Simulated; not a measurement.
# PbS: pressure series

Start from PbS in the rock salt structure (space group Fm-3m, No. 225).

```cif
data_PbS
_chemical_formula_sum 'Pb1 S1'
_space_group_name_H-M_alt 'P 1'
_space_group_IT_number 1
_cell_length_a 4.17408
_cell_length_b 4.17408
_cell_length_c 4.17408
_cell_angle_alpha 60.000
_cell_angle_beta 60.000
_cell_angle_gamma 60.000
loop_
_space_group_symop_operation_xyz
  'x, y, z'
loop_
_atom_site_label
_atom_site_type_symbol
_atom_site_fract_x
_atom_site_fract_y
_atom_site_fract_z
_atom_site_occupancy
Pb1 Pb 0.00000 0.00000 0.00000 1
S1 S 0.50000 0.50000 0.50000 1
```

Cell and atoms are relaxed at each pressure.

Levels (PAW): PBEsol (420 eV, without spin-orbit coupling); HSE06 (420 eV, spin-orbit coupling left out).

Band gaps by level, all at the geometries relaxed with PBEsol:

| case | PBEsol | HSE06 |
|---|---|---|
| base | 0.19 eV | 0.72 eV |
| pressure −2 GPa | 0.33 eV | 0.88 eV |
| pressure −1 GPa | 0.26 eV | ___ |
| pressure 0.3 GPa | 0.17 eV | 0.70 eV |
| pressure 0.7 GPa | 0.15 eV | ___ |
| pressure 1.5 GPa | 0.10 eV | ___ |
| pressure 10 GPa | zero | zero |

**Question.** Complete the table.

**Answer.** 
- pressure −1 GPa, HSE06: 0.80 eV
- pressure 0.7 GPa, HSE06: 0.67 eV
- pressure 1.5 GPa, HSE06: 0.61 eV

Single points use the geometry relaxed with PBEsol. HSE06 was sampled on its mesh, a few special points and the semilocal edge points, so its gap is an upper bound. Spin-orbit coupling, missing from the scalar runs, can matter with Pb. Load acts through the strain it causes; cell and atoms are relaxed under it. No phonon test of stability was made. Competing high-pressure phases were not computed. The base started in Pnma and relaxed to Fm-3m at this level. All final runs are without spin polarisation. Gaps under 0.05 eV, about the width of the smearing, are given as zero. A zero or small gap of PbS can be the functional's error rather than a property of the material.
